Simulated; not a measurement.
Terminations of the (100) surface of rock-salt TiN, measured from the surface 'a layer of Ag, one atom over each N'. Atoms come from or go to: Ag: fcc Ag, Al: fcc Al, Mg: hcp Mg, Mo: bcc Mo, N: ½ N2(g), Ru: hcp Ru, S: ⅛ S8(g), Ta: bcc Ta, Ti: hcp Ti, W: bcc W, Zr: hcp Zr. ΔE is the energy of forming the row's surface from that one (negative: more stable at these reservoirs); the vacuum level's shift is aligned on the shared bottom. No zero-point or thermal terms. These are constructed structures in small cells; real faces may alloy, dewet or reconstruct in larger ones, and not all known structures of the face are among them. Slabs of about 13 Å, Fermi-Dirac smearing of 0.1 eV. Bottom of the slabs: a bare face, its two planes held. Relaxed from the named starts with such symmetry as they have, on meshes of like density; energies extrapolated to zero smearing; spin only where a row says so; no spin-orbit coupling, no U. Brackets mark spin-polarised runs, whose order is one that fits the cell. A dash marks a value that is undefined for that row (no clear gap, or no work function of a gapped slab) or was not read reliably on its mesh.

These are PBE (plane waves to 420 eV, PAW) values and carry that method's errors.

```json
[
 {"surface": "Ta on all Ti sites of the second plane", "atoms added per 1x1": "-1 Ag, +1 Ta, -1 Ti", "ΔE per 1x1 (eV)": "1.19", "shift of the vacuum level (eV)": "-1.74", "work function (eV)": "3.04"},
 {"surface": "S on all N sites of the second plane (1 N–Ti, 1 S–Ti, 1 Ti–Ti bonds broke)", "atoms added per 1x1": "-1 Ag, -1 N, +1 S", "ΔE per 1x1 (eV)": "1.23", "shift of the vacuum level (eV)": "-1.39", "work function (eV)": "3.36"},
 {"surface": "a layer of Al, one atom over each N", "atoms added per 1x1": "-1 Ag, +1 Al", "ΔE per 1x1 (eV)": "-0.33", "shift of the vacuum level (eV)": "-0.90", "work function (eV)": "3.87"},
 {"surface": "a layer of Ru, one atom over each N", "atoms added per 1x1": "-1 Ag, +1 Ru", "ΔE per 1x1 (eV)": "1.06", "shift of the vacuum level (eV)": "-0.70", "work function (eV)": "4.07"},
 {"surface": "S on all N sites of the top plane (1 S–Ti bonds broke)", "atoms added per 1x1": "-1 Ag, -1 N, +1 S", "ΔE per 1x1 (eV)": "-0.05", "shift of the vacuum level (eV)": "-0.18", "work function (eV)": "4.58"},
 {"surface": "Al on half the Ti sites of the top plane, c(2x2)", "atoms added per 1x1": "-1 Ag, +0.5 Al, -0.5 Ti", "ΔE per 1x1 (eV)": "0.33", "shift of the vacuum level (eV)": "-1.61", "work function (eV)": "3.14"},
 {"surface": "a layer of Ta, one atom over each N", "atoms added per 1x1": "-1 Ag, +1 Ta", "ΔE per 1x1 (eV)": "…", "shift of the vacuum level (eV)": "-0.15", "work function (eV)": "4.59"},
 {"surface": "W on all Ti sites of the second plane", "atoms added per 1x1": "-1 Ag, -1 Ti, +1 W", "ΔE per 1x1 (eV)": "…", "shift of the vacuum level (eV)": "-1.54", "work function (eV)": "3.26"},
 {"surface": "Zr on all Ti sites of the second plane", "atoms added per 1x1": "-1 Ag, -1 Ti, +1 Zr", "ΔE per 1x1 (eV)": "…", "shift of the vacuum level (eV)": "-1.79", "work function (eV)": "2.98"},
 {"surface": "Al on all Ti sites of the second plane", "atoms added per 1x1": "-1 Ag, +1 Al, -1 Ti", "ΔE per 1x1 (eV)": "1.26", "shift of the vacuum level (eV)": "-2.61", "work function (eV)": "2.11"},
 {"surface": "Mo on half the Ti sites of the top plane, c(2x2)", "atoms added per 1x1": "-1 Ag, +0.5 Mo, -0.5 Ti", "ΔE per 1x1 (eV)": "…", "shift of the vacuum level (eV)": "-1.54", "work function (eV)": "3.26"},
 {"surface": "Mg on all Ti sites of the second plane", "atoms added per 1x1": "-1 Ag, +1 Mg, -1 Ti", "ΔE per 1x1 (eV)": "1.08", "shift of the vacuum level (eV)": "-1.11", "work function (eV)": "3.61"}
]
```

Complete the blanks.


- a layer of Ta, one atom over each N, ΔE per 1x1 (eV): 0.42
- W on all Ti sites of the second plane, ΔE per 1x1 (eV): 3.13
- Zr on all Ti sites of the second plane, ΔE per 1x1 (eV): 0.29
- Mo on half the Ti sites of the top plane, c(2x2), ΔE per 1x1 (eV): 0.93
